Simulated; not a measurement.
A geometry from early in the relaxation of Cu on a W site (surface) in a 3x3 cell of the 1x1 (110) surface of bcc W.

```yaml
crystal:
  lattice:
    - [8.27303, 0.00000, 0.00000]
    - [-2.75768, 7.79988, 0.00000]
    - [0.00000, 0.00000, 26.00000]
  atoms:
    - { symbol: W, position: [0.16667, 0.16667, 0.37289] }
    - { symbol: W, position: [0.16667, 0.50000, 0.37289] }
    - { symbol: W, position: [0.16667, 0.83333, 0.37289] }
    - { symbol: W, position: [0.50000, 0.16667, 0.37289] }
    - { symbol: W, position: [0.50000, 0.50000, 0.37289] }
    - { symbol: W, position: [0.50000, 0.83333, 0.37289] }
    - { symbol: W, position: [0.83333, 0.16667, 0.37289] }
    - { symbol: W, position: [0.83333, 0.50000, 0.37289] }
    - { symbol: W, position: [0.83333, 0.83333, 0.37289] }
    - { symbol: W, position: [0.00000, 0.00000, 0.45653] }
    - { symbol: W, position: [0.00000, 0.33333, 0.45653] }
    - { symbol: W, position: [0.00000, 0.66667, 0.45653] }
    - { symbol: W, position: [0.33333, 0.00000, 0.45653] }
    - { symbol: W, position: [0.33333, 0.33333, 0.45653] }
    - { symbol: W, position: [0.33333, 0.66667, 0.45653] }
    - { symbol: W, position: [0.66667, 0.00000, 0.45653] }
    - { symbol: W, position: [0.66667, 0.33333, 0.45653] }
    - { symbol: W, position: [0.66667, 0.66667, 0.45653] }
    - { symbol: W, position: [0.16667, 0.16667, 0.54347] }
    - { symbol: W, position: [0.16667, 0.50000, 0.54347] }
    - { symbol: W, position: [0.16667, 0.83333, 0.54347] }
    - { symbol: W, position: [0.50000, 0.16667, 0.54347] }
    - { symbol: W, position: [0.50000, 0.50000, 0.54347] }
    - { symbol: W, position: [0.50000, 0.83333, 0.54347] }
    - { symbol: W, position: [0.83333, 0.16667, 0.54347] }
    - { symbol: W, position: [0.83333, 0.50000, 0.54347] }
    - { symbol: W, position: [0.83333, 0.83333, 0.54347] }
    - { symbol: Cu, position: [0.00000, 0.00000, 0.62711] }
    - { symbol: W, position: [0.00000, 0.33333, 0.62711] }
    - { symbol: W, position: [0.00000, 0.66667, 0.62711] }
    - { symbol: W, position: [0.33333, 0.00000, 0.62711] }
    - { symbol: W, position: [0.33333, 0.33333, 0.62711] }
    - { symbol: W, position: [0.33333, 0.66667, 0.62711] }
    - { symbol: W, position: [0.66667, 0.00000, 0.62711] }
    - { symbol: W, position: [0.66667, 0.33333, 0.62711] }
    - { symbol: W, position: [0.66667, 0.66667, 0.62711] }
```

Model: 36-atom slab, 6.6 Å thick at the start (thin: gaps and levels are the slab's own), 4x4x1 mesh, Fermi-Dirac 0.1 eV, dipole correction, one frame; held to the start's symmetry, so lower structures may exist; no spin, no spin-orbit, no U.

Q: Which of the free atoms feel forces over three tenths of the largest with PBE, and what are they? Held atoms (counted from 1): 1, 2, 3, 4, 5, 6, 7, 8, 9.

A: 

```
atom  Fx (eV/Å)     Fy     Fz
----  ---------  -----  -----
W29       -0.38   0.47  -0.12
W30        0.38  -0.47  -0.12
W31        0.57  -0.20  -0.12
W34       -0.57   0.20  -0.12
W21       -0.37   0.26   0.33
W25        0.37  -0.26   0.33
W33       -0.26   0.18  -0.10
W35        0.26  -0.18  -0.10
W19        0.14   0.20  -0.19
W27       -0.14  -0.20  -0.19
W32        0.01   0.01  -0.27
W36       -0.01  -0.01  -0.27
W23        0.00   0.00   0.22
```
